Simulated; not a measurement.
Start from AgCl in the rock salt structure (space group Fm-3m, No. 225; a = 5.6115 Å). Axes: x, y, z lie along the cube axes.

The values are results of PBE, PAW, 420 eV (without spin-orbit coupling), not measurements.

For the base:

| Property | Result |
|---|---|
| Smallest direct gap | 2.88 eV |

Modification: tensile biaxial strain of 2.50 % in the plane normal to [111], as in epitaxy on a mismatched substrate; the out-of-plane cell vector and the atoms relax.

**Question.** Predict the new smallest direct gap.

**Answer.** The smallest direct gap decreases by 0.10 eV, from 2.88 eV to 2.78 eV.

**Question.** Predict the new out-of-plane strain.

**Answer.** The out-of-plane strain comes out as -3.77 %.

Stability against distortions was not tested.
